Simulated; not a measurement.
Start of a relaxation of bcc Mo (1 1 0) on Si0.75Ge0.25, ordered (0 0 1), P on 4 of 4 substrate sites at each interface (film strained to the substrate, started from cuts of the bulks and a machine-learned relaxation; slabs Ge10Si26P8 and Mo45, which can lie off the formulas), prepared with a machine-learned potential:

```
CELL_PARAMETERS angstrom
      7.82439     0.00000     0.00380
      0.00030     7.82439    -0.05340
     -1.94067    -2.14740    25.95967
ATOMIC_POSITIONS crystal
  Ge 0.55469 0.55252 0.18498
  Ge 0.07815 0.05511 0.18565
  Si 0.54820 0.05047 0.18690
  Si 0.07878 0.55099 0.18532
  P  0.52779 0.11182 0.04688
  P  0.01942 0.89640 0.04585
  P  0.60128 0.67712 0.03752
  P  0.97704 0.30014 0.03751
  Ge 0.75329 0.28120 0.08938
  Ge 0.30579 0.74236 0.06158
  Si 0.27034 0.27734 0.05814
  Si 0.81453 0.78922 0.09027
  Si 0.79657 0.04413 0.14300
  Si 0.29718 0.52168 0.12428
  Si 0.30646 0.02913 0.12363
  Si 0.81064 0.55274 0.14013
  Ge 0.61853 0.62177 0.39888
  Ge 0.11704 0.11934 0.39994
  Si 0.61926 0.11974 0.39942
  Si 0.11667 0.61957 0.40060
  Si 0.56915 0.31553 0.23880
  Si 0.08132 0.81515 0.23856
  Si 0.57584 0.81966 0.23958
  Si 0.08565 0.32294 0.23928
  Ge 0.84044 0.33590 0.29172
  Ge 0.34118 0.83594 0.29441
  Si 0.34122 0.33628 0.29371
  Si 0.84208 0.83507 0.29120
  Si 0.85115 0.09581 0.34545
  Si 0.34988 0.59633 0.34728
  Si 0.35900 0.10778 0.34713
  Si 0.85858 0.60816 0.34570
  Si 0.64895 0.38393 0.45158
  Si 0.14033 0.88337 0.45388
  Si 0.61114 0.89098 0.45332
  Si 0.12366 0.38980 0.45392
  Ge 0.91624 0.39726 0.52273
  Ge 0.37825 0.93715 0.52298
  Si 0.39785 0.41850 0.49643
  Si 0.88802 0.89382 0.49652
  P  0.82992 0.12227 0.54956
  P  0.49192 0.65071 0.54682
  P  0.49177 0.22817 0.55028
  P  0.83173 0.69041 0.54784
  Mo 0.02518 0.58850 0.61576
  Mo 0.67801 0.70766 0.62564
  Mo 0.02050 0.26059 0.61746
  Mo 0.69949 0.37218 0.61241
  Mo 0.99441 0.91714 0.60683
  Mo 0.35476 0.47389 0.60756
  Mo 0.65829 0.03826 0.61637
  Mo 0.33170 0.13676 0.61753
  Mo 0.33235 0.80850 0.61397
  Mo 0.87008 0.84364 0.70525
  Mo 0.52681 0.95068 0.70655
  Mo 0.87176 0.50651 0.70581
  Mo 0.52988 0.61249 0.70496
  Mo 0.86352 0.17121 0.70300
  Mo 0.19937 0.72764 0.70343
  Mo 0.53308 0.28470 0.70313
  Mo 0.20513 0.39458 0.70482
  Mo 0.19361 0.05767 0.70479
  Mo 0.72005 0.08817 0.79430
  Mo 0.39026 0.19801 0.79419
  Mo 0.72199 0.75657 0.79469
  Mo 0.38929 0.86555 0.79479
  Mo 0.72273 0.42128 0.79382
  Mo 0.05365 0.97837 0.79464
  Mo 0.38984 0.53306 0.79363
  Mo 0.05279 0.64669 0.79432
  Mo 0.05338 0.30947 0.79325
  Mo 0.58282 0.33427 0.88412
  Mo 0.24145 0.44770 0.87760
  Mo 0.57879 0.00059 0.88639
  Mo 0.24651 0.11205 0.88282
  Mo 0.58153 0.66949 0.88408
  Mo 0.90532 0.22615 0.88420
  Mo 0.24145 0.78471 0.88368
  Mo 0.91015 0.89830 0.88614
  Mo 0.90568 0.56267 0.88390
  Mo 0.42027 0.57369 0.96517
  Mo 0.10380 0.70271 0.97214
  Mo 0.42468 0.25059 0.97077
  Mo 0.10563 0.37485 0.96424
  Mo 0.44047 0.90562 0.97560
  Mo 0.76838 0.47114 0.97851
  Mo 0.10162 0.04721 0.97511
  Mo 0.75712 0.14243 0.98061
  Mo 0.77920 0.80602 0.97833
```

The numbers are results of PBE (plane waves to 420 eV, PAW), not measurements. Scalar-relativistic, without spin–orbit coupling; the runs are not spin-polarised. Its k-point mesh 4×4×1, Fermi–Dirac width 0.05 eV.

Held fixed: cell quantities a, b, gamma; free forces relaxed under 0.04 eV/Å.

Problem. What does it relax into, and how much energy is released?

Solution. The energy falls by 2.939 eV, and the end has space group P1.

```
CELL_PARAMETERS angstrom
      7.82438     0.00008     0.01331
      0.00033     7.82413    -0.08254
     -1.90917    -2.24359    26.01860
ATOMIC_POSITIONS crystal
  Ge 0.55775 0.55749 0.18361
  Ge 0.10001 0.03880 0.18354
  Si 0.55042 0.05195 0.18573
  Si 0.08864 0.54105 0.18543
  P  0.56743 0.10070 0.03958
  P  0.02149 0.87707 0.04481
  P  0.61487 0.59791 0.04275
  P  0.95980 0.28873 0.03618
  Ge 0.77197 0.26994 0.09950
  Ge 0.29942 0.73441 0.06190
  Si 0.28166 0.25788 0.05998
  Si 0.80083 0.79043 0.08724
  Si 0.81003 0.02920 0.14729
  Si 0.30111 0.51336 0.12338
  Si 0.31807 0.02455 0.11716
  Si 0.82010 0.55803 0.13968
  Ge 0.62684 0.61652 0.39825
  Ge 0.12089 0.11928 0.39754
  Si 0.62617 0.11967 0.39814
  Si 0.12061 0.61108 0.39695
  Si 0.57477 0.31838 0.23694
  Si 0.09579 0.80733 0.23848
  Si 0.57683 0.82285 0.23916
  Si 0.09299 0.30999 0.23745
  Ge 0.84487 0.33053 0.28944
  Ge 0.35054 0.83237 0.29651
  Si 0.34655 0.33293 0.29139
  Si 0.84932 0.83229 0.28770
  Si 0.85641 0.09254 0.34294
  Si 0.35903 0.58795 0.34637
  Si 0.36542 0.11018 0.34605
  Si 0.86292 0.60609 0.34220
  Si 0.67537 0.38174 0.45246
  Si 0.13358 0.87656 0.44838
  Si 0.59393 0.89066 0.45033
  Si 0.13446 0.38721 0.45284
  Ge 0.93302 0.39970 0.52232
  Ge 0.36343 0.92204 0.51841
  Si 0.41652 0.40908 0.49082
  Si 0.87220 0.88141 0.48552
  P  0.86822 0.07837 0.55221
  P  0.44972 0.64634 0.54748
  P  0.48816 0.25257 0.55680
  P  0.86729 0.70529 0.54849
  Mo 0.01755 0.58664 0.62158
  Mo 0.67223 0.70750 0.61651
  Mo 0.01036 0.26410 0.61909
  Mo 0.67808 0.38265 0.62629
  Mo 0.00789 0.92102 0.62175
  Mo 0.34624 0.48342 0.62122
  Mo 0.67176 0.04710 0.61871
  Mo 0.32799 0.14278 0.62025
  Mo 0.33531 0.82047 0.62090
  Mo 0.86060 0.84646 0.70692
  Mo 0.52752 0.95333 0.70632
  Mo 0.86688 0.51498 0.70833
  Mo 0.52685 0.62283 0.70815
  Mo 0.86064 0.17742 0.70728
  Mo 0.19644 0.73273 0.70726
  Mo 0.52946 0.28914 0.70847
  Mo 0.19755 0.39766 0.70814
  Mo 0.19302 0.06764 0.70885
  Mo 0.71635 0.09507 0.79533
  Mo 0.38398 0.20311 0.79506
  Mo 0.71682 0.76234 0.79570
  Mo 0.38425 0.87122 0.79517
  Mo 0.71558 0.42819 0.79537
  Mo 0.04930 0.98378 0.79434
  Mo 0.38374 0.53863 0.79513
  Mo 0.04755 0.65186 0.79490
  Mo 0.04927 0.31965 0.79557
  Mo 0.57150 0.34547 0.88311
  Mo 0.23910 0.45609 0.88007
  Mo 0.56987 0.00995 0.88264
  Mo 0.23829 0.12393 0.88203
  Mo 0.57311 0.67769 0.88373
  Mo 0.90750 0.23369 0.88119
  Mo 0.23251 0.79076 0.88169
  Mo 0.90372 0.90311 0.88435
  Mo 0.89968 0.57197 0.88456
  Mo 0.42143 0.59910 0.96821
  Mo 0.09460 0.70241 0.96743
  Mo 0.41593 0.26289 0.97102
  Mo 0.09678 0.37863 0.96575
  Mo 0.41721 0.92773 0.96557
  Mo 0.76222 0.47369 0.96973
  Mo 0.08149 0.04341 0.97307
  Mo 0.74763 0.14603 0.96790
  Mo 0.75846 0.81298 0.98086
```
